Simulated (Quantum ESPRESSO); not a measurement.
A user runs Quantum ESPRESSO on MoSe₂ (P6_3/mmc, 6 atoms in the cell) and asks whether the run is sound. The aim is a self-consistent single point with DFT, PBE, plane waves, PSlibrary PAW (PBE) pseudopotentials.

Cell that was meant: a = 3.2938 Å, b = 3.2938 Å, c = 13.7621 Å, α = 90.00°, β = 90.00°, γ = 120.00°.

Part of the input:

```fortran
    ibrav = 0,
    nat = 6,
    ntyp = 2,
    ecutwfc = 11,
    ecutrho = 66,
    occupations = 'smearing',
    smearing = 'gaussian',
    degauss = 0.00147,
```

The program printed (abridged):

```
     file Mo.pbe-spn-kjpaw_psl.1.0.0.UPF: wavefunction(s)  4S 4D renormalized
   [... lines left out ...]
        k(    2) = (   0.0000000   0.0000000   0.0797792), wk =   0.0133333
        k(    3) = (   0.0000000   0.1154701   0.0000000), wk =   0.0400000
   [... 25 lines left out ...]

     Dense  grid:     7819 G-vectors     FFT dimensions: (  18,  18,  72)

     Smooth grid:     4387 G-vectors     FFT dimensions: (  15,  15,  60)

     Initial potential from superposition of free atoms

     starting charge      51.9980, renormalised to      52.0000

     negative rho (up, down):  3.465E-03 0.000E+00
     Self-consistent Calculation

     iteration #  1     ecut=    11.00 Ry     beta= 0.70

     negative rho (up, down):  6.280E-04 0.000E+00

     total energy              =   -1472.91539917 Ry
     estimated scf accuracy    <       5.53507682 Ry

     iteration #  2     ecut=    11.00 Ry     beta= 0.70

     negative rho (up, down):  3.955E-04 0.000E+00

     total energy              =   -1470.97592476 Ry
     estimated scf accuracy    <      19.16820502 Ry

     iteration #  3     ecut=    11.00 Ry     beta= 0.70

     negative rho (up, down):  1.268E-04 0.000E+00

     total energy              =   -1474.68322943 Ry
     estimated scf accuracy    <       1.52388797 Ry

   [... 7 blocks of this kind left out ...]

     iteration # 11     ecut=    11.00 Ry     beta= 0.70

     negative rho (up, down):  2.212E-04 0.000E+00

     total energy              =   -1474.87915115 Ry
     estimated scf accuracy    <          2.8E-10 Ry

     iteration # 12     ecut=    11.00 Ry     beta= 0.70

     negative rho (up, down):  2.212E-04 0.000E+00
     End of self-consistent calculation

     the Fermi energy is    11.7333 ev

!    total energy              =   -1474.87915115 Ry
     estimated scf accuracy    <          3.1E-12 Ry
     smearing contrib. (-TS)   =      -0.00000000 Ry
     internal energy E=F+TS    =   -1474.87915115 Ry

     convergence has been achieved in  12 iterations

     negative rho (up, down):  2.212E-04 0.000E+00

     Forces acting on atoms (cartesian axes, Ry/au):

     atom    1 type  1   force =     0.00000000   -0.00000000    0.00000000
     atom    2 type  1   force =     0.00000000    0.00000000    0.00000000
     atom    3 type  2   force =    -0.00000000    0.00000000    0.02809659
     atom    4 type  2   force =     0.00000000   -0.00000000   -0.02809659
   [... lines left out ...]
     Total force =     0.056193     Total SCF correction =     0.000000
   [... lines left out ...]

     negative rho (up, down):  2.212E-04 0.000E+00
          total   stress  (Ry/bohr**3)                   (kbar)     P=    -2784.09
  -0.01892920  -0.00000000  -0.00000000        -2784.58       -0.00       -0.00
  -0.00000000  -0.01892920  -0.00000000           -0.00    -2784.58       -0.00
  -0.00000000  -0.00000000  -0.01891908           -0.00       -0.00    -2783.09

   JOB DONE.
```

**Question.** Is this run sound? If not, what is wrong?

**Answer.** The run is not sound. The fault is a basis or grid far too coarse for these potentials. Far below the cutoff that the potentials were made for, the basis cannot represent the orbitals near the nuclei, and the total energy and the stress go badly wrong. Forces can go wrong too, though the largest one hardly shows it here. To fix it, restore the cutoff that the potentials need and check convergence. The run converged in 12 iterations without an error; against the sound input the free energy goes up by 23.9 eV/atom, the pressure goes from 4.83 to -278.4 GPa and the largest force moves little (0.714 to 0.722 eV/Å).

The sound input it was made from differs as follows (other fixes are possible):
```diff
-    ecutwfc = 11,
-    ecutrho = 66,
+    ecutwfc = 55,
+    ecutrho = 330,
```

With that input, the run converged in 10 iterations: free energy E − TS -20210.1487 eV; pressure 4.83 GPa; largest force (vector length) 0.714 eV/Å (DFT, PBE, plane waves, PSlibrary PAW (PBE) pseudopotentials).

On the sound input: the starting cell comes from a database of computed structures (which also holds hypothetical and non-ambient phases and stackings), without a prior relaxation at this level. Its Mo atoms sit directly above one another in neighbouring layers, unlike in the usual 2H stacking of MoSe₂, where Mo sits above Se. Its lattice was rescaled by a random factor within 2.5 % of one. Spin polarisation is off. With a pressure of about 5 GPa the cell is away from its equilibrium volume at this level.
